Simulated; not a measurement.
**Band gap of CsCl-type CoAl at several levels of theory**

No measured value is used here.

```json
[
 {"level (code)": "LDA", "value (eV)": "0.00", "cell (Å³/atom)": "11.71"},
 {"level (code)": "PBE", "value (eV)": "0.00", "cell (Å³/atom)": "11.71"},
 {"level (code)": "PBE-D4", "value (eV)": "0.00", "cell (Å³/atom)": "11.24"},
 {"level (code)": "r²SCAN", "value (eV)": "0.00", "cell (Å³/atom)": "11.71"},
 {"level (code)": "B3LYP (VWN-RPA form)", "value (eV)": "0.00", "cell (Å³/atom)": "11.37"},
 {"level (code)": "HSE06", "value (eV)": "0.00", "cell (Å³/atom)": "11.71"},
 {"level (code)": "Hartree–Fock", "value (eV)": "3.05 (indirect)", "cell (Å³/atom)": "11.51"}
]
```

Computed values are for a static lattice. A gap of zero means that the bands touch or overlap; how far they overlap is not shown. The crystal itself was run without spin with LDA, PBE, PBE-D4, r²SCAN, B3LYP (VWN-RPA form), HSE06, Hartree–Fock; a magnetic state was not tried in these runs. B3LYP (VWN-RPA form), HSE06: the run has no spin polarisation, so it can have missed a magnetic state. HSE06: the run warned that the count of filled bands differs between k points. Values are at a published cell (a = 2.861 Å) unless named here: PBE-D4 at the level's own equilibrium cell; B3LYP (VWN-RPA form) at the level's own relaxed cell; Hartree–Fock at the level's own equilibrium cell. Cutoffs and k meshes differ between the levels. The program's density-functional and Hartree–Fock values are scalar-relativistic unless marked +SOC, with PAW data made under PBE.

The program is a code for electronic structure.
